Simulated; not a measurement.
Report: diamond-structure Si (Fd-3m), biaxial stress in the (111) plane

Cell and atoms are relaxed with PBEsol to each stress (compression positive); bands and masses by r2SCAN with spin-orbit coupling, rigid bands (plane waves, PAW). Strains are changes of length against the unloaded cell.

```yaml
crystal:
  lattice:
    - [0.00000, 2.71683, 2.71683]
    - [2.71683, 0.00000, 2.71683]
    - [2.71683, 2.71683, 0.00000]
  atoms:
    - { symbol: Si, position: [0.00000, 0.00000, 0.00000] }
    - { symbol: Si, position: [0.25000, 0.25000, 0.25000] }
```

```csv
stress (GPa),strain [111] (%),strain [1−10] (%),gap (eV),mean mₑ*
-7.20,-1.61,3.80,0.475,0.32
-3.60,-0.79,1.77,0.630,0.30
-1.80,-0.39,0.85,0.697,0.29
0,0,0,0.745,0.28
1.80,0.39,-0.81,0.675,0.28
3.60,0.78,-1.60,0.588,0.29
5.40,1.17,-2.35,0.481,0.30
```

[111] is the normal of the loaded plane; [11−2] strains as [1−10]. Masses are conductivity masses at 300 K in electron masses, harmonic means over x, y and z.

Question: From the two loads next to zero, find the biaxial modulus and the ratio of out-of-plane to in-plane strain.

Answer: Between -1.80 and 1.80 GPa the strain along [1−10] changes by -1.66 % and that along [111] by 0.78 %. The modulus is 3.60/0.0166 = 220 GPa and the ratio of the strains -0.47 (PBEsol, atoms relaxed).

Question: Is the response still linear at the largest tension?

Answer: The modulus predicts 3.32 % at -7.20 GPa; the table has 3.80 %, so the crystal is softer there.

Question: How fast does the gap move on either side of zero load?

Answer: Under tension, (0.697 − 0.745) eV over -1.80 GPa = 27 meV/GPa, or about -5.6 eV per unit strain; under compression, (0.675 − 0.745) eV over 1.80 GPa = -39 meV/GPa, or about 8.6 eV per unit strain. The two slopes part by 66 meV/GPa; gaps are resolved to about 0.01 eV, which allows 11 meV/GPa, so they differ, even in sign: the gap has a turning point near zero load.

Masses are those of dilute carriers in rigid bands with one relaxation time, without polarons. Third decimals of gaps are kept for the arithmetic. Every relaxation keeps the diamond-structure phase (space group R-3m under this load), so a transition, a distortion that breaks the symmetry or fracture can't show.
